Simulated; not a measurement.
A 72-atom cell of As on the Ta site in TaAs (I4_1md), charge 0, off equilibrium (a step of a relaxation). The numbers are results of PBE, PAW (plane waves to 420 eV), not measurements. 4×4×3 shifted k-points, no spin polarisation. The relaxation began from host sites. No random moves were made, so the site's symmetry is held.

```
72
Lattice="10.389 0.000 0.000 0.000 10.389 0.000 0.000 0.000 11.734" Properties=species:S:1:pos:R:3 pbc="T T T"
As     0.000     0.000     6.467
Ta     0.000     1.745     8.765
Ta     1.747     0.000     2.900
Ta     1.731     1.732    -0.015
As     0.000     0.000     0.957
As     0.000     1.713     3.957
As     1.723     0.000     9.754
As     1.796     1.806     6.827
Ta     0.000     3.499     5.849
Ta     0.000     5.194     8.782
Ta     1.712     3.444     2.926
Ta     1.733     5.194    -0.006
As     0.000     3.461     0.951
As     0.000     5.194     3.870
As     1.730     3.467     9.762
As     1.748     5.194     6.824
Ta     0.000     6.890     5.849
Ta     0.000     8.643     8.765
Ta     1.712     6.945     2.926
Ta     1.731     8.657    -0.015
As     0.000     6.928     0.951
As     0.000     8.676     3.957
As     1.730     6.922     9.762
As     1.796     8.583     6.827
Ta     3.495     0.000     5.871
Ta     3.470     1.741     8.809
Ta     5.194     0.000     2.914
Ta     5.194     1.736    -0.004
As     3.460     0.000     0.944
As     3.456     1.715     3.891
As     5.194     0.000     9.768
As     5.194     1.743     6.840
Ta     3.492     3.482     5.846
Ta     3.469     5.194     8.801
Ta     5.194     3.464     2.930
Ta     5.194     5.194     0.013
As     3.458     3.461     0.969
As     3.453     5.194     3.867
As     5.194     3.473     9.775
As     5.194     5.194     6.837
Ta     3.492     6.907     5.846
Ta     3.470     8.648     8.809
Ta     5.194     6.925     2.930
Ta     5.194     8.653    -0.004
As     3.458     6.928     0.969
As     3.456     8.674     3.891
As     5.194     6.916     9.775
As     5.194     8.646     6.840
Ta     6.893     0.000     5.871
Ta     6.919     1.741     8.809
Ta     8.642     0.000     2.900
Ta     8.658     1.732    -0.015
As     6.929     0.000     0.944
As     6.933     1.715     3.891
As     8.666     0.000     9.754
As     8.593     1.806     6.827
Ta     6.897     3.482     5.846
Ta     6.920     5.194     8.801
Ta     8.677     3.444     2.926
Ta     8.656     5.194    -0.006
As     6.931     3.461     0.969
As     6.936     5.194     3.867
As     8.659     3.467     9.762
As     8.641     5.194     6.824
Ta     6.897     6.907     5.846
Ta     6.919     8.648     8.809
Ta     8.677     6.945     2.926
Ta     8.658     8.657    -0.015
As     6.931     6.928     0.969
As     6.933     8.674     3.891
As     8.659     6.922     9.762
As     8.593     8.583     6.827
```

Problem. Which atoms (counted from 1) feel the largest forces, and how much energy is released by the end of this relaxation?

Solution. 
```tsv
atom	Fx	Fy	Fz	size (eV/Å)
As1	0.00	0.00	0.17	0.17
Ta2	0.00	0.03	0.10	0.10
Ta18	0.00	-0.03	0.10	0.10
```
Relaxation lowers the energy by 0.011 eV.
